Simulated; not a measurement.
## Migration barriers: interstitial F in theta Al2O3, charge state -1

Defect: interstitial F in theta Al2O3, charge state -1. The numbers are results of PBE, PAW (plane waves to 420 eV), not measurements.

Cell of 120 host sites held at the relaxed PBE lattice; the Γ point alone; Fermi-Dirac width 0.01 eV, spin-restricted; finite-size errors left in. No zero-point or tunnelling terms. The host's phase is taken as given; its stability against other phases was not computed. The charge state is imposed; whether it is stable for some Fermi level was not computed. Sites that were not tried may lie lower.

Barriers: single points on a 2×2×2 k-point mesh shifted by half a step at the bands' geometries.

| Route | Start site over the lowest site run (eV) | Hop (Å) | Forward barrier (eV) | Backward barrier (eV) | Neighbours at the start | Neighbours at the saddle | Saddle order | Forward, on the band's own sampling (eV) |
|---|---|---|---|---|---|---|---|---|
| one F atom jumps by itself | 0.00 | 2.22 | 0.64 | 0.64 | 2 Al at 1.82; O at 2.22, 2 O at 2.27, O at 2.34, 2 O at 2.35 Å | Al at 1.95, Al at 1.96, 2 Al at 2.53; 2 O at 2.21, 2 O at 2.51 Å | inconclusive, on a symmetry element | 0.62 |

Paths come from climbing-image nudged elastic band runs.  A band can be held on a symmetry element, so unchecked saddle points there may be too high.
